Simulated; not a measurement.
The parent structure is AgCl in the rock salt structure (space group Fm-3m, No. 225; a = 5.4475 Å). Axes: x, y, z lie along the cube axes.

Level of theory: Kohn–Sham DFT with the PBEsol functional, run with PAW and 420 eV plane waves, without spin-orbit coupling.

It is then changed as follows: an isotropic linear strain of −0.50 %, atoms relaxed at fixed cell.

### Question
Predict the stress tensor and what it implies for the stiffness.

### Answer
Stress of the strained cell less that of the base (GPa, compression positive):
```
   0.89    0.00    0.00
   0.00    0.89    0.00
   0.00    0.00    0.89
```

Then B = −ΔP/(ΔV/V₀) with ΔV/V₀ = -0.0149 gives secant stiffness values (nonlinear terms included at this strain): B ≈ 59 GPa.

Stability against distortions was not tested.
